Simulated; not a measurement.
The reference is CuAu (space group P4/mmm, No. 123; a = 2.813 Å, c = 3.593 Å; relaxed with 0.1 eV smearing). Axes: x, y, z lie along a, b, c of the conventional cell.

Computed with Kohn–Sham DFT with the PBEsol functional, run with PAW and 420 eV plane waves, no spin-orbit coupling.

Now apply this change: biaxial strain +2.50 %, plane normal [001], relaxed out of plane (Cartesian); in-plane vectors clamped, the third vector and the atoms free.

### Question
How does this affect the in-plane stress and out-of-plane strain?

### Answer
The mean in-plane stress (compression positive) amounts to -0.8 GPa; the out-of-plane strain is -4.61 %.

Whether these cells are dynamically stable was not tested. All final runs are without spin polarisation.
